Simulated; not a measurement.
**Element substitutions in WSi2**

Base system: WSi2 (space group I4/mmm, No. 139).

```yaml
crystal:
  lattice:
    - [-1.60615, 1.60615, 3.90288]
    - [1.60615, -1.60615, 3.90288]
    - [1.60615, 1.60615, -3.90288]
  atoms:
    - { symbol: W, position: [0.00000, 0.00000, 0.00000] }
    - { symbol: Si, position: [0.33486, 0.33486, 0.00000] }
    - { symbol: Si, position: [0.66514, 0.66514, 0.00000] }
```

Each row replaces one element on all its sites; cell and atoms are relaxed.

The values are results of Kohn–Sham DFT with the r2SCAN functional, run with PAW and 500 eV plane waves, no spin-orbit coupling, earlier PAW set, not measurements.

```tsv
change	volume per atom	c/a ratio
base	13.42 Å³	2.430
W → Mo	13.36 Å³	2.442
Si → C	…	…
Si → P	13.65 Å³	2.419
```

Complete the table.


- Si → C, volume per atom: 9.20 Å³
- Si → C, c/a ratio: 1.974

No phonon test of stability was made. As relaxed here, WC2 and WP2 are hypothetical phases, not in the database extracts checked. All final runs are without spin polarisation. WC2 changed shape or symmetry markedly on relaxing and may have left the parent's structure type. WP2 has a high density of states at the Fermi level and may be magnetic at this level.
